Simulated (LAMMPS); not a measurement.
An MD run on Cu (fcc), 256 atoms, at 810 K and 0 GPa, heated as the crystal.

Model: classical MD, pair style bop, file AlCu.bop.table (LAMMPS).

Starting crystal:

Space group Fm-3m (No. 225); a = b = c = 3.6100 Å, α = β = γ = 90.00°

| atom | site | symmetry | x | y | z |
|---|---|---|---|---|---|
| Cu | 4a | m-3m | 0.0000 | 0.0000 | 0.0000 |

**Question.** Estimate the first peak of g(r), the volume per atom, the mean frequency of the velocity spectrum, the enthalpy per atom for this model.

**Answer.** first peak of g(r): 2.55 Å, height 4.8; volume per atom: 11.9682 ± 0.0007 Å³; mean frequency of the velocity spectrum: 5.2 THz; enthalpy per atom: -3.2587 ± 0.0008 eV.
